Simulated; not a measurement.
A computed series for Rb: alloy series

Start from Rb in the bcc (W type) structure (space group Im-3m, No. 229; a = 5.748 Å).

The other end (x = 1) is H in the bcc (W type) structure (space group Im-3m, No. 229): 2.93 Å³/atom, gap zero. This atomic metal is hypothetical: at ordinary pressure hydrogen forms H2 molecules, which lie far lower in energy.

H replaces a fraction x of Rb; each row is one arrangement (x, atoms in the cell, starting space group or random), fully relaxed. Relaxation can carry the atoms far from the bcc sites: at x = 0.5, the P4/nmm start ends as rock salt and the P2_1/m start as the CsCl type.

The values are results of r2SCAN, no SOC, not measurements.

Notes on the quantities. mixing energy: against the two relaxed bcc ends (to 0.01 eV only: unlike meshes or grids). With bcc H as the reference, a negative value doesn't show stability against Rb and H2 gas.

```json
[
 {"change": "base", "volume per atom": "94.98 Å³", "mixing energy": "–"},
 {"change": "x(H) = 0.25, 4 atoms, P4/mmm", "volume per atom": "52.22 Å³", "mixing energy": "-0.32 eV/atom"},
 {"change": "x(H) = 0.333, 3 atoms, I4/mmm", "volume per atom": "40.51 Å³", "mixing energy": "-0.50 eV/atom"},
 {"change": "x(H) = 0.5, 4 atoms, P4/nmm", "volume per atom": "27.07 Å³", "mixing energy": "-0.95 eV/atom"},
 {"change": "x(H) = 0.5, 4 atoms, P2_1/m", "volume per atom": "22.75 Å³", "mixing energy": "-0.91 eV/atom"},
 {"change": "x(H) = 0.75, 4 atoms, R-3m", "volume per atom": "15.20 Å³", "mixing energy": "-0.03 eV/atom"},
 {"change": "x(H) = 0.75, 4 atoms, P4/mmm", "volume per atom": "16.37 Å³", "mixing energy": "+0.13 eV/atom"},
 {"change": "x(H) = 0.75, 4 atoms, P2/m", "volume per atom": "[?]", "mixing energy": "[?]"}
]
```

### Question
Complete the table.

### Answer

- x(H) = 0.75, 4 atoms, P2/m, volume per atom: 22.12 Å³
- x(H) = 0.75, 4 atoms, P2/m, mixing energy: -1.10 eV/atom

The P2/m row lies far below the other two at x = 0.75 and has a larger volume: it relaxed to a different kind of structure, as would be expected if hydrogen atoms pair into H2 units. Each alloy row is one small ordered cell, so differences between rows at equal x reflect the structures reached, not just ordering on a bcc lattice. Relaxations can't break the symmetry they start with, and stability was not tested. No spin polarisation was allowed, although an electron count is odd.
